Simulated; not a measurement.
## (BaSnO3)3/(LaScO3)1 cubic perovskite (001) superlattice on BaSnO3 (LaScO3 held in this type, which need not be the stable form; untilted, as the cell's symmetry holds it, where a distortion can lie lower)

A (001) superlattice of 3 unit cells of BaSnO3 and 1 of LaScO3 (both in the cubic perovskite type), in-plane lattice that of BaSnO3; the cell holds Ba3O12Sn3La1Sc1 (LaScO3 held in this type, which need not be the stable form; untilted, as the cell's symmetry holds it, where a distortion can lie lower).

Computed with PBE (plane waves to 420 eV, PAW). Scalar-relativistic, without spin–orbit coupling. Its k-point mesh 9×9×3, Fermi–Dirac width 0.05 eV.

```
Quantity                                                                                  Result
-------------------------------------------------------------------------  ---------------------
period                                                                                   16.57 Å
in-plane lattice vector                                                                  4.176 Å
strain of bulk LaScO3 held on this lattice, in plane and along the normal  +2.59 %, then -1.14 %
```

```xyz
20
Lattice="4.1760 0.0000 0.0000 0.0000 4.1760 0.0000 0.0000 0.0000 16.5673" Properties=species:S:1:pos:R:3 pbc="T T T"
Ba     0.0000     0.0000     0.0527
O      2.0880     2.0880     0.0437
Sn     2.0880     2.0880     2.1065
O      2.0880     0.0000     2.1165
O      0.0000     2.0880     2.1165
Ba     0.0000     0.0000     4.1960
O      2.0880     2.0880     4.2045
Sn     2.0880     2.0880     6.2837
O      2.0880     0.0000     6.3056
O      0.0000     2.0880     6.3056
Ba     0.0000     0.0000     8.3833
O      2.0880     2.0880     8.3741
Sn     2.0880     2.0880    10.4504
O      2.0880     0.0000    10.5376
O      0.0000     2.0880    10.5376
La     0.0000     0.0000    12.6999
O      2.0880     2.0880    12.4474
Sc     2.0880     2.0880    14.5189
O      2.0880     0.0000    14.2967
O      0.0000     2.0880    14.2967
```
